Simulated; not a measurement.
CdS in the zinc blende type, held in plane at the (001) lattices named and relaxed along the normal at PBE; compressive side. Left out are strains over 5 %, unequal in-plane strains and gaps under 0.1 eV.

Levels used, each named beside its values: PBE (plane waves to 420 eV, PAW); HSE06 (plane waves to 420 eV, PAW). Geometries and values that name no level are of the first. Spin–orbit coupling is left out; PBE gaps are too small against experiment. HSE06 ran on meshes of its own (5×5×3, 5×5×4); its edges and gaps are taken over the mesh and over extra points off it, mostly where PBE has its edges.

| in-plane lattice of | in-plane strain (%) | HSE06 gap (eV) |
|---|---|---|
| MgS | -3.840 | 1.99 |
| AlAs | -3.310 | 2.00 |
| ZnSe | -3.250 | 2.00 |
| Ge | -2.680 | 2.01 |
| CdS -1 % | -1.000 | 2.04 |

Problem. Does y = a + b x describe these rows, with x the second column and y the third?

Solution. The values span 0.05 only, too little against their rounding to fit.
